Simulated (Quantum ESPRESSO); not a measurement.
A user runs Quantum ESPRESSO on Ba5As3 (P6_3/mcm, 16 atoms in the cell) and asks whether the run is sound. The aim is a self-consistent single point with DFT, LDA (PZ), plane waves, GBRV 1.5 ultrasoft (LDA) pseudopotentials.

Input:

```fortran
&control
   calculation = 'scf',
   prefix = 'run',
   outdir = './work',
   pseudo_dir = './',
   tprnfor = .true.,
   tstress = .true.,
/
&system
   ibrav = 4,
   celldm(1) = 18.04342653,
   celldm(3) = 0.8119576732,
   nat = 16,
   ntyp = 2,
   ecutwfc = 40,
   ecutrho = 200,
   occupations = 'smearing',
   smearing = 'fermi-dirac',
   degauss = 0.0036749,
/
&electrons
   conv_thr = 1.0e-11,
/
ATOMIC_SPECIES
Ba   137.3270  ba_lda_v1.uspp.F.UPF
As    74.9216  as_lda_v1.uspp.F.UPF
ATOMIC_POSITIONS crystal
Ba    0.00000000    0.25740000    0.75000000
Ba    0.00000000    0.74260000    0.25000000
Ba    0.74260000    0.00000000    0.25000000
Ba    0.25740000    0.00000000    0.75000000
Ba    0.74260000    0.74260000    0.75000000
Ba    0.25740000    0.25740000    0.25000000
Ba    0.33333333    0.66666667    0.50000000
Ba    0.66666667    0.33333333    0.50000000
Ba    0.66666667    0.33333333    0.00000000
Ba    0.33333333    0.66666667    0.00000000
As    0.60766000    0.00000000    0.75000000
As    0.39234000    0.00000000    0.25000000
As    0.60766000    0.60766000    0.25000000
As    0.39234000    0.39234000    0.75000000
As    0.00000000    0.60766000    0.75000000
As    0.00000000    0.39234000    0.25000000
K_POINTS automatic
1 1 1  0 0 0
```

Output, abridged:

```
     G-vector sticks info
     --------------------
     sticks:   dense  smooth     PW     G-vecs:    dense   smooth      PW
     Sum        4495    3595    913               197291   141245   17645

     bravais-lattice index     =            4
     lattice parameter (alat)  =      18.0434  a.u.
   [... lines left out ...]
         9        Ba     tau(   9) = (   0.5000000   0.2886751   0.0000000  )
        10        Ba     tau(  10) = (  -0.0000000   0.5773503   0.0000000  )
        11        As     tau(  11) = (   0.6076600   0.0000000   0.6089683  )
        12        As     tau(  12) = (   0.3923400   0.0000000   0.2029894  )
        13        As     tau(  13) = (   0.3038300   0.5262490   0.2029894  )
        14        As     tau(  14) = (   0.1961700   0.3397764   0.6089683  )
        15        As     tau(  15) = (  -0.3038300   0.5262490   0.6089683  )
        16        As     tau(  16) = (  -0.1961700   0.3397764   0.2029894  )

     number of k points=     1  Fermi-Dirac smearing, width (Ry)=  0.0037
                       cart. coord. in units 2pi/alat
        k(    1) = (   0.0000000   0.0000000   0.0000000), wk =   2.0000000

     Dense  grid:   197291 G-vectors     FFT dimensions: (  81,  81,  72)

     Smooth grid:   141245 G-vectors     FFT dimensions: (  75,  75,  60)

     Initial potential from superposition of free atoms

     starting charge     129.8716, renormalised to     130.0000

     negative rho (up, down):  9.690E-01 0.000E+00
     Self-consistent Calculation

     iteration #  1     ecut=    40.00 Ry     beta= 0.70

     Threshold (ethr) on eigenvalues was too large:
     Diagonalizing with lowered threshold

     negative rho (up, down):  9.183E-01 0.000E+00

     total energy              =    -942.87140713 Ry
     estimated scf accuracy    <       1.25396986 Ry

     iteration #  2     ecut=    40.00 Ry     beta= 0.70

     negative rho (up, down):  9.093E-01 0.000E+00

     total energy              =    -942.24210266 Ry
     estimated scf accuracy    <       6.57058582 Ry

     iteration #  3     ecut=    40.00 Ry     beta= 0.70

     negative rho (up, down):  9.006E-01 0.000E+00

     total energy              =    -943.31925747 Ry
     estimated scf accuracy    <       1.26395971 Ry

   [... 10 blocks of this kind left out ...]

     iteration # 14     ecut=    40.00 Ry     beta= 0.70

     negative rho (up, down):  8.915E-01 0.000E+00

     total energy              =    -943.45571497 Ry
     estimated scf accuracy    <          5.3E-11 Ry

     iteration # 15     ecut=    40.00 Ry     beta= 0.70

     negative rho (up, down):  8.915E-01 0.000E+00
     End of self-consistent calculation

     the Fermi energy is     7.3889 ev

!    total energy              =    -943.45571497 Ry
     estimated scf accuracy    <          5.6E-12 Ry
     smearing contrib. (-TS)   =      -0.00411791 Ry
     internal energy E=F+TS    =    -943.45159706 Ry

     convergence has been achieved in  15 iterations

     negative rho (up, down):  8.915E-01 0.000E+00

     Forces acting on atoms (cartesian axes, Ry/au):

     atom    1 type  1   force =    -0.00041858    0.00072500    0.00000000
     atom    2 type  1   force =     0.00041858   -0.00072500   -0.00000000
     atom    3 type  1   force =    -0.00083716   -0.00000000    0.00000000
     atom    4 type  1   force =     0.00083716   -0.00000000   -0.00000000
   [... lines left out ...]
     Total force =     0.006525     Total SCF correction =     0.000003
   [... lines left out ...]

     negative rho (up, down):  8.915E-01 0.000E+00
          total   stress  (Ry/bohr**3)                   (kbar)     P=      -23.24
  -0.00020584   0.00000000   0.00000000          -30.28        0.00        0.00
   0.00000000  -0.00020584  -0.00000000            0.00      -30.28       -0.00
  -0.00000000   0.00000000  -0.00006222           -0.00        0.00       -9.15

   JOB DONE.
```

Task: Is anything amiss in this input, and did it matter?

Result: The run is not sound. The fault is a single k-point for a small metallic cell. One k-point cannot sample the Fermi surface of a small cell. To fix it, use a converged k-point mesh. The run converged in 15 iterations without an error; against the sound input the free energy goes up by 60.4 meV/atom, the pressure goes from -2.69 to -2.32 GPa and the largest force goes from 0.227 to 0.065 eV/Å.

An input that runs soundly differs in these lines (not the only fix; some lines may just follow from the change or write a value another way):
```diff
-1 1 1  0 0 0
+3 3 4  0 0 0
```

With that input, the run converged in 14 iterations: free energy E − TS -12837.3349 eV; Fermi level (on the code's own zero) 7.59 eV; pressure -2.69 GPa; largest force (vector length) 0.227 eV/Å (DFT, LDA (PZ), plane waves, GBRV 1.5 ultrasoft (LDA) pseudopotentials).

On the sound input: the starting cell comes from a database of computed structures (which also holds hypothetical and non-ambient phases and stackings), without a prior relaxation at this level. The run gives no clean gap (levels at the Fermi energy touch, overlap or are partly filled at this smearing), which alone does not show that the compound is a metal.
